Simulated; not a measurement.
## BN, response to strain

Start from BN in the wurtzite structure (space group P6_3mc, No. 186; a = 2.523 Å, c = 4.175 Å). Axes: x lies along a and z along c of the hexagonal cell.

Strains are applied to the cell with its other strains held at zero, and any free atomic positions relax.

All numbers come from LDA, PAW, 420 eV (no spin-orbit coupling).

Notes on the quantities. pressure: mean of the normal stresses, compression positive.

| case | band gap | pressure | electron mass |
|---|---|---|---|
| base | 4.93 eV | 0.00 GPa | 0.30 mₑ along c, 0.50 mₑ across (at K) |
| uniaxial strain ε_xx = −3.00 % | 4.62 eV | 13.07 GPa | 0.30 mₑ along z, 0.48 mₑ across (off the base's special points) |
| uniaxial strain ε_xx = −2.40 % | 4.69 eV | 10.28 GPa | 0.30 mₑ along z, 0.49 mₑ across (off the base's special points) |
| uniaxial strain ε_xx = −1.80 % | 4.75 eV | 7.57 GPa | 0.30 mₑ along z, 0.49 mₑ across (off the base's special points) |
| uniaxial strain ε_xx = −1.20 % | [?] | [?] | 0.30 mₑ along z, 0.49 mₑ across (off the base's special points) |
| uniaxial strain ε_xx = −0.60 % | 4.87 eV | 2.44 GPa | 0.30 mₑ along z, 0.49 mₑ across (at K) |

Some entries are withheld; estimate them.


- uniaxial strain ε_xx = −1.20 %, band gap: 4.81 eV
- uniaxial strain ε_xx = −1.20 %, pressure: 4.96 GPa

Masses are band curvatures over ±0.01 Å⁻¹ around the edge. Whether these cells are dynamically stable was not tested. The label K is that of the unstrained hexagonal cell; the strained cells are orthorhombic (Cmc2_1).
